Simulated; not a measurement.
# (InAs)7/(CdS)7 wurtzite (11-20) superlattice on InAs (InAs held in this type, which need not be the stable form)

A (11-20) superlattice of 7 layers of InAs and 7 of CdS (both in the wurtzite type), in-plane lattice that of InAs; the cell holds In14As14Cd14S14 (InAs held in this type, which need not be the stable form).

Values marked by level come from PBE (plane waves to 420 eV, PAW); HSE06 (plane waves to 420 eV, PAW). Geometries and values that name no level are of the first. Scalar-relativistic, without spin–orbit coupling; PBE gaps are too small against experiment. Its k-point mesh 4×5×1, Fermi–Dirac width 0.01 eV. HSE06 ran on meshes of its own (2×3×1); its edges and gaps are taken over the mesh and over extra points off it, mostly where PBE has its edges.

- period: 29.40 Å
- in-plane lattice vector: 7.560 Å
- PBE gap of the superlattice over the mesh and listed points off it: under 0.05 eV, a closing that PBE's small gaps can cause
- HSE06 gap of the superlattice over the mesh and listed points off it: 0.44 eV

```yaml
crystal:
  lattice:
    - [7.56018, 0.00000, 0.00000]
    - [0.00000, 7.17174, 0.00000]
    - [0.00000, 0.00000, 29.40350]
  atoms:
    - { symbol: In, position: [0.00024, 0.99233, 0.99990] }
    - { symbol: As, position: [0.99805, 0.36556, 0.99750] }
    - { symbol: In, position: [0.66642, 0.49233, 0.99990] }
    - { symbol: As, position: [0.66861, 0.86556, 0.99750] }
    - { symbol: In, position: [0.50767, 0.98509, 0.07246] }
    - { symbol: As, position: [0.49400, 0.36022, 0.07242] }
    - { symbol: In, position: [0.15899, 0.48509, 0.07246] }
    - { symbol: As, position: [0.17266, 0.86022, 0.07242] }
    - { symbol: In, position: [0.00342, 0.98657, 0.14646] }
    - { symbol: As, position: [0.99713, 0.36103, 0.14727] }
    - { symbol: In, position: [0.66325, 0.48657, 0.14646] }
    - { symbol: As, position: [0.66953, 0.86103, 0.14727] }
    - { symbol: In, position: [0.50226, 0.98743, 0.22117] }
    - { symbol: As, position: [0.49808, 0.36175, 0.22117] }
    - { symbol: In, position: [0.16441, 0.48743, 0.22117] }
    - { symbol: As, position: [0.16859, 0.86175, 0.22117] }
    - { symbol: In, position: [0.00342, 0.98657, 0.29587] }
    - { symbol: As, position: [0.99713, 0.36103, 0.29507] }
    - { symbol: In, position: [0.66325, 0.48657, 0.29587] }
    - { symbol: As, position: [0.66953, 0.86103, 0.29507] }
    - { symbol: In, position: [0.50767, 0.98509, 0.36987] }
    - { symbol: As, position: [0.49400, 0.36022, 0.36991] }
    - { symbol: In, position: [0.15899, 0.48509, 0.36987] }
    - { symbol: As, position: [0.17266, 0.86022, 0.36991] }
    - { symbol: In, position: [0.00024, 0.99233, 0.44243] }
    - { symbol: As, position: [0.99805, 0.36556, 0.44484] }
    - { symbol: In, position: [0.66642, 0.49233, 0.44243] }
    - { symbol: As, position: [0.66861, 0.86556, 0.44484] }
    - { symbol: Cd, position: [0.49721, 0.01283, 0.51475] }
    - { symbol: S, position: [0.49749, 0.38328, 0.51504] }
    - { symbol: Cd, position: [0.16946, 0.51283, 0.51475] }
    - { symbol: S, position: [0.16918, 0.88328, 0.51504] }
    - { symbol: Cd, position: [0.99339, 0.01888, 0.58422] }
    - { symbol: S, position: [0.99440, 0.38551, 0.58458] }
    - { symbol: Cd, position: [0.67328, 0.51888, 0.58422] }
    - { symbol: S, position: [0.67227, 0.88551, 0.58458] }
    - { symbol: Cd, position: [0.49732, 0.01819, 0.65297] }
    - { symbol: S, position: [0.49262, 0.38640, 0.65223] }
    - { symbol: Cd, position: [0.16934, 0.51819, 0.65297] }
    - { symbol: S, position: [0.17404, 0.88640, 0.65223] }
    - { symbol: Cd, position: [0.99841, 0.01734, 0.72117] }
    - { symbol: S, position: [0.99171, 0.38570, 0.72117] }
    - { symbol: Cd, position: [0.66826, 0.51734, 0.72117] }
    - { symbol: S, position: [0.67496, 0.88570, 0.72117] }
    - { symbol: Cd, position: [0.49732, 0.01819, 0.78937] }
    - { symbol: S, position: [0.49262, 0.38640, 0.79011] }
    - { symbol: Cd, position: [0.16934, 0.51819, 0.78937] }
    - { symbol: S, position: [0.17404, 0.88640, 0.79011] }
    - { symbol: Cd, position: [0.99339, 0.01888, 0.85812] }
    - { symbol: S, position: [0.99440, 0.38551, 0.85776] }
    - { symbol: Cd, position: [0.67328, 0.51888, 0.85812] }
    - { symbol: S, position: [0.67227, 0.88551, 0.85776] }
    - { symbol: Cd, position: [0.49721, 0.01283, 0.92759] }
    - { symbol: S, position: [0.49749, 0.38328, 0.92729] }
    - { symbol: Cd, position: [0.16946, 0.51283, 0.92759] }
    - { symbol: S, position: [0.16918, 0.88328, 0.92729] }
```
